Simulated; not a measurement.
Step 5 of a relaxation of a melt-quenched model of amorphous silicon oxynitride (Si$_{45}$O$_{18}$N$_{48}$). It is a model cell: composition and starting density were chosen by hand, and all elements were melted together.

```yaml
crystal:
  lattice:
    - [11.35403, 0.07270, 0.04107]
    - [0.07270, 11.76300, 0.04742]
    - [0.04107, 0.04742, 11.05712]
  atoms:
    - { symbol: Si, position: [0.92031, 0.47727, 0.70661] }
    - { symbol: Si, position: [0.62477, 0.91196, 0.80476] }
    - { symbol: Si, position: [0.16486, 0.81497, 0.65813] }
    - { symbol: Si, position: [0.33160, 0.49459, 0.04576] }
    - { symbol: Si, position: [0.49580, 0.01755, 0.38018] }
    - { symbol: Si, position: [0.88827, 0.49174, 0.99718] }
    - { symbol: Si, position: [0.41428, 0.06241, 0.12868] }
    - { symbol: Si, position: [0.57203, 0.45883, 0.93466] }
    - { symbol: Si, position: [0.05393, 0.05893, 0.63093] }
    - { symbol: Si, position: [0.13920, 0.87233, 0.10514] }
    - { symbol: Si, position: [0.62806, 0.90408, 0.16910] }
    - { symbol: Si, position: [0.40395, 0.82809, 0.03783] }
    - { symbol: Si, position: [0.28768, 0.30577, 0.24092] }
    - { symbol: Si, position: [0.39709, 0.57838, 0.58658] }
    - { symbol: Si, position: [0.58174, 0.41388, 0.65589] }
    - { symbol: Si, position: [0.68749, 0.10610, 0.78500] }
    - { symbol: Si, position: [0.21505, 0.18034, 0.82019] }
    - { symbol: Si, position: [0.71281, 0.32263, 0.10828] }
    - { symbol: Si, position: [0.31636, 0.52950, 0.38192] }
    - { symbol: Si, position: [0.78861, 0.35140, 0.84007] }
    - { symbol: Si, position: [0.06546, 0.87943, 0.84678] }
    - { symbol: Si, position: [0.92211, 0.67789, 0.08493] }
    - { symbol: Si, position: [0.65541, 0.72258, 0.99236] }
    - { symbol: Si, position: [0.34317, 0.43965, 0.79545] }
    - { symbol: Si, position: [0.24399, 0.66580, 0.88379] }
    - { symbol: Si, position: [0.47312, 0.75727, 0.79324] }
    - { symbol: Si, position: [0.08975, 0.06304, 0.03842] }
    - { symbol: Si, position: [0.80267, 0.08961, 0.07054] }
    - { symbol: Si, position: [0.16246, 0.56860, 0.63727] }
    - { symbol: Si, position: [0.67522, 0.83072, 0.44216] }
    - { symbol: Si, position: [0.77970, 0.56487, 0.51647] }
    - { symbol: Si, position: [0.59129, 0.58364, 0.42109] }
    - { symbol: Si, position: [0.64369, 0.20074, 0.51866] }
    - { symbol: Si, position: [0.84513, 0.32718, 0.36475] }
    - { symbol: Si, position: [0.78152, 0.50438, 0.26267] }
    - { symbol: Si, position: [0.42868, 0.85203, 0.58704] }
    - { symbol: Si, position: [0.88942, 0.23916, 0.58909] }
    - { symbol: Si, position: [0.42907, 0.01490, 0.85187] }
    - { symbol: Si, position: [0.87807, 0.87961, 0.03318] }
    - { symbol: Si, position: [0.78748, 0.00525, 0.61989] }
    - { symbol: Si, position: [0.28396, 0.65735, 0.16123] }
    - { symbol: Si, position: [0.07626, 0.21089, 0.40404] }
    - { symbol: Si, position: [0.24809, 0.00418, 0.47225] }
    - { symbol: Si, position: [0.55956, 0.53142, 0.14369] }
    - { symbol: Si, position: [0.27235, 0.26622, 0.01193] }
    - { symbol: O, position: [0.12211, 0.69928, 0.59112] }
    - { symbol: O, position: [0.05799, 0.48060, 0.66472] }
    - { symbol: O, position: [0.57803, 0.12829, 0.41273] }
    - { symbol: O, position: [0.32707, 0.09068, 0.78925] }
    - { symbol: O, position: [0.99333, 0.59635, 0.98645] }
    - { symbol: O, position: [0.23267, 0.61350, 0.29315] }
    - { symbol: O, position: [0.86379, 0.58574, 0.62927] }
    - { symbol: O, position: [0.68459, 0.85430, 0.29550] }
    - { symbol: O, position: [0.75681, 0.20333, 0.85402] }
    - { symbol: O, position: [0.77453, 0.90809, 0.51508] }
    - { symbol: O, position: [0.01883, 0.27393, 0.52836] }
    - { symbol: O, position: [0.92926, 0.86826, 0.89041] }
    - { symbol: O, position: [0.11536, 0.15267, 0.72304] }
    - { symbol: O, position: [0.95518, 0.24120, 0.31966] }
    - { symbol: O, position: [0.55836, 0.29185, 0.58801] }
    - { symbol: O, position: [0.35184, 0.40490, 0.32495] }
    - { symbol: O, position: [0.13649, 0.00181, 0.17044] }
    - { symbol: O, position: [0.70493, 0.18159, 0.10923] }
    - { symbol: N, position: [0.22732, 0.60334, 0.02571] }
    - { symbol: N, position: [0.13630, 0.94175, 0.96271] }
    - { symbol: N, position: [0.77953, 0.25193, 0.47862] }
    - { symbol: N, position: [0.27974, 0.80326, 0.13650] }
    - { symbol: N, position: [0.76180, 0.35988, 0.24391] }
    - { symbol: N, position: [0.99768, 0.80566, 0.12012] }
    - { symbol: N, position: [0.67438, 0.10672, 0.63012] }
    - { symbol: N, position: [0.86695, 0.48677, 0.84648] }
    - { symbol: N, position: [0.07131, 0.92662, 0.69476] }
    - { symbol: N, position: [0.47129, 0.90439, 0.73920] }
    - { symbol: N, position: [0.25786, 0.38038, 0.10368] }
    - { symbol: N, position: [0.81635, 0.35848, 0.00175] }
    - { symbol: N, position: [0.84880, 0.48392, 0.40166] }
    - { symbol: N, position: [0.63921, 0.40320, 0.80582] }
    - { symbol: N, position: [0.44439, 0.59345, 0.43606] }
    - { symbol: N, position: [0.44111, 0.46595, 0.67776] }
    - { symbol: N, position: [0.51941, 0.00113, 0.21983] }
    - { symbol: N, position: [0.43391, 0.71185, 0.64983] }
    - { symbol: N, position: [0.75624, 0.96534, 0.76731] }
    - { symbol: N, position: [0.79729, 0.75095, 0.03413] }
    - { symbol: N, position: [0.11654, 0.07206, 0.48638] }
    - { symbol: N, position: [0.86489, 0.55325, 0.14623] }
    - { symbol: N, position: [0.39384, 0.97589, 0.00323] }
    - { symbol: N, position: [0.63609, 0.55793, 0.27289] }
    - { symbol: N, position: [0.90820, 0.09337, 0.61942] }
    - { symbol: N, position: [0.41295, 0.57238, 0.15048] }
    - { symbol: N, position: [0.35899, 0.19579, 0.12952] }
    - { symbol: N, position: [0.37865, 0.74263, 0.91049] }
    - { symbol: N, position: [0.94007, 0.06208, 0.03779] }
    - { symbol: N, position: [0.86229, 0.33957, 0.69620] }
    - { symbol: N, position: [0.27821, 0.88644, 0.56783] }
    - { symbol: N, position: [0.26145, 0.53127, 0.52899] }
    - { symbol: N, position: [0.57424, 0.04688, 0.86781] }
    - { symbol: N, position: [0.55302, 0.80461, 0.08370] }
    - { symbol: N, position: [0.53053, 0.89183, 0.47422] }
    - { symbol: N, position: [0.69684, 0.68758, 0.46425] }
    - { symbol: N, position: [0.28492, 0.30810, 0.84953] }
    - { symbol: N, position: [0.61713, 0.77147, 0.84564] }
    - { symbol: N, position: [0.18784, 0.24481, 0.32110] }
    - { symbol: N, position: [0.15933, 0.76732, 0.81026] }
    - { symbol: N, position: [0.74937, 0.95820, 0.08641] }
    - { symbol: N, position: [0.61987, 0.58383, 0.00573] }
    - { symbol: N, position: [0.24831, 0.55995, 0.77197] }
    - { symbol: N, position: [0.57935, 0.39059, 0.08059] }
    - { symbol: N, position: [0.16441, 0.17299, 0.97054] }
    - { symbol: N, position: [0.64534, 0.49922, 0.54536] }
    - { symbol: N, position: [0.41987, 0.47281, 0.92175] }
    - { symbol: N, position: [0.35267, 0.04529, 0.38439] }
```

Method: PBE, scalar-relativistic without spin-orbit coupling (plane waves to 420 eV, PAW). Sampling: the zone centre alone; Fermi-Dirac width 0.02 eV; no spin polarisation.

**Question.** Predict the force on each atom.

**Answer.** 
```
atom     Fx     Fy     Fz
----  -----  -----  -----
Si1    0.15  -0.05   0.15
Si2    0.04   0.06   0.05
Si3    0.02   0.04   0.03
Si4   -0.02  -0.03  -0.04
Si5    0.03  -0.03  -0.05
Si6    0.11   0.14   0.05
Si7    0.14  -0.11   0.02
Si8   -0.02  -0.02   0.02
Si9    0.08  -0.03   0.10
Si10  -0.05   0.03  -0.05
Si11  -0.02  -0.13  -0.01
Si12   0.07  -0.04   0.05
Si13  -0.01   0.09   0.02
Si14   0.00   0.00  -0.02
Si15  -0.02   0.03  -0.02
Si16  -0.17  -0.20  -0.03
Si17   0.12  -0.08   0.03
Si18   0.03  -0.13  -0.11
Si19  -0.01   0.09   0.03
Si20  -0.07   0.10  -0.02
Si21  -0.03  -0.05   0.01
Si22   0.11  -0.08  -0.02
Si23   0.00   0.10   0.03
Si24  -0.08   0.01   0.03
Si25   0.00   0.02   0.00
Si26  -0.03   0.07   0.01
Si27  -0.07  -0.01   0.00
Si28  -0.05   0.11   0.09
Si29   0.05   0.09   0.07
Si30  -0.04  -0.04  -0.06
Si31  -0.02   0.01  -0.11
Si32   0.01  -0.04   0.00
Si33  -0.07   0.02   0.01
Si34   0.02  -0.08  -0.03
Si35  -0.04   0.06  -0.01
Si36   0.03  -0.01   0.01
Si37  -0.05  -0.02  -0.13
Si38  -0.07   0.04  -0.04
Si39  -0.08   0.02  -0.17
Si40  -0.01   0.02  -0.15
Si41   0.04   0.04   0.04
Si42  -0.09  -0.03  -0.03
Si43  -0.03   0.04  -0.07
Si44   0.02  -0.02   0.04
Si45  -0.01  -0.02  -0.05
O46    0.00  -0.02   0.01
O47   -0.09  -0.05  -0.05
O48    0.03  -0.02  -0.03
O49   -0.03  -0.04   0.00
O50    0.03   0.06  -0.06
O51   -0.01  -0.05   0.03
O52   -0.05   0.02  -0.11
O53    0.16   0.28   0.01
O54    0.02  -0.02   0.11
O55   -0.11  -0.08  -0.05
O56    0.00   0.01   0.00
O57   -0.03   0.09   0.08
O58   -0.05   0.09  -0.06
O59   -0.01   0.03   0.07
O60   -0.02   0.03   0.01
O61    0.04  -0.05  -0.03
O62    0.01  -0.02   0.04
O63    0.08  -0.10  -0.01
N64    0.03   0.03   0.02
N65    0.01  -0.14   0.03
N66    0.07   0.06   0.03
N67   -0.05   0.03  -0.01
N68   -0.01   0.05   0.11
N69    0.09  -0.09  -0.04
N70    0.04  -0.01  -0.06
N71   -0.10   0.16  -0.01
N72   -0.07  -0.02  -0.05
N73   -0.01  -0.02  -0.04
N74   -0.01  -0.02   0.01
N75    0.05   0.01  -0.03
N76    0.01  -0.01  -0.01
N77   -0.02  -0.02   0.00
N78    0.00   0.04  -0.01
N79    0.07  -0.06  -0.02
N80   -0.05   0.04   0.06
N81    0.00  -0.01   0.01
N82    0.18  -0.06  -0.08
N83    0.05   0.00   0.06
N84    0.00   0.00  -0.05
N85   -0.14  -0.07   0.01
N86    0.02  -0.05  -0.03
N87   -0.05   0.01   0.00
N88   -0.05   0.01   0.07
N89   -0.08  -0.03   0.02
N90    0.05  -0.05  -0.02
N91    0.03  -0.03  -0.04
N92   -0.06  -0.02   0.10
N93    0.14  -0.04   0.02
N94   -0.02  -0.02  -0.01
N95   -0.03   0.01   0.04
N96   -0.03   0.07   0.06
N97    0.00   0.05   0.02
N98    0.03  -0.06   0.01
N99    0.02  -0.02   0.03
N100   0.04   0.05  -0.03
N101  -0.01  -0.03   0.01
N102   0.04  -0.03   0.08
N103   0.00  -0.01  -0.03
N104  -0.10   0.01   0.12
N105  -0.06  -0.01   0.00
N106   0.00  -0.01  -0.01
N107   0.10   0.09  -0.05
N108   0.02   0.05   0.00
N109   0.03   0.01   0.04
N110   0.03  -0.01  -0.03
N111  -0.08   0.02   0.07
```
(forces in eV/Å)
